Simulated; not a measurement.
Parameter sweep on the (100) slab of MgB2 (cut from a parent of space group no. 191; 6 atoms in the cell)

```
CELL_PARAMETERS angstrom
      3.06276     0.00000     0.00000
      0.00000     3.52087     0.00000
      0.00000     0.00000    20.42070
ATOMIC_POSITIONS crystal
  Mg 0.57417 0.00417 0.48207
  Mg 0.08161 0.01086 0.60942
  B  0.09951 0.47133 0.43511
  B  0.61001 0.51040 0.38946
  B  0.55842 0.49268 0.56416
  B  0.07629 0.51056 0.51978
```

Base run A: PBE, self-consistent single point.

Its settings: basis.ecutwfc = 420 eV; kpoints.mp_grid.grid = 7 6 1; hamiltonian.xc = pbe; hamiltonian.pseudopotentials = {kind: paw} (the program's default PAW files); scf.occupations.method = cold; scf.occupations.width = 0.1 eV.

The starting cell comes from a database of computed structures (which also holds hypothetical and non-ambient phases and stackings), without a prior relaxation at this level. The slab is cut from that crystal, and its faces are unrelaxed. Its atoms were displaced at random. Spin polarisation is off, though cut faces can carry moments; the slab shows no gap. The two faces of this cut differ, and no dipole correction was used. In the base run, forces exceed 1 eV/Å.

ΔF is the free energy per atom less that of run A. 

Runs:
- B: lattice scaled in the plane by 0.97
- C: lattice scaled in the plane by 0.97; basis.ecutwfc: 420 eV → 250 eV
- D: lattice scaled in the plane by 0.985
- E: lattice scaled in the plane by 0.985; basis.ecutwfc: 420 eV → 250 eV
- F: lattice scaled in the plane by 1.015
- G: lattice scaled in the plane by 1.015; basis.ecutwfc: 420 eV → 250 eV
- H: lattice scaled in the plane by 1.03
- I: lattice scaled in the plane by 1.03; basis.ecutwfc: 420 eV → 250 eV
- J: basis.ecutwfc: 420 eV → 250 eV

```csv
run,ΔF (meV/atom),largest force (eV/Å)
A,0.00,4.300
B,6.5,3.820
C,170.4,3.772
D,-1.61,4.079
E,162.5,4.020
F,10.5,4.478
G,173.1,4.428
H,29.2,4.609
I,192.1,4.552
J,163.8,4.245
```

Run C against A: The free energy goes up by 170 meV/atom and the largest force goes from 4.300 to 3.772 eV/Å.

Run J against A: The free energy rises by 164 meV/atom and the largest force goes from 4.300 to 4.245 eV/Å.

Keys are those of the program.
